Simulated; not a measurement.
For CsCl-type AuZn (cubic form, which distorts at low temperature), r²SCAN+SOC (PAW) gives:

| Quantity | Result |
|---|---|
| lattice constant a | 3.143 Å |
| bulk modulus B0 | 139 GPa |

### Question
What does Hartree–Fock (PAW) give for the same quantities?

### Answer

- lattice constant a: 3.299 Å (goes up by 5.0 %)
- bulk modulus: 80.6 GPa (falls by 42 %)

For comparison: bulk modulus 131 GPa (measured, temperature not stated, not corrected to a static lattice; as tabulated in Nepal et al. (2020), arXiv:2007.11150).

Changes are worked out from the printed values.

Unless a cell is named, each level is at its own relaxed cell (r²SCAN+SOC 15.52, Hartree–Fock 17.95 Å³/atom).

Levels without +SOC leave out spin–orbit coupling, which shifts energies and cells of such heavy elements.

Caveats: symmetry holds this phase in the static calculation, where it need not be a minimum (r²SCAN+SOC, Hartree–Fock); the Hartree–Fock cell is over a tenth larger than the published one, chiefly because Hartree–Fock leaves out electron correlation, which adds to the binding of such metals. The program's density-functional and Hartree–Fock values are scalar-relativistic unless marked +SOC, with PAW data made under PBE.
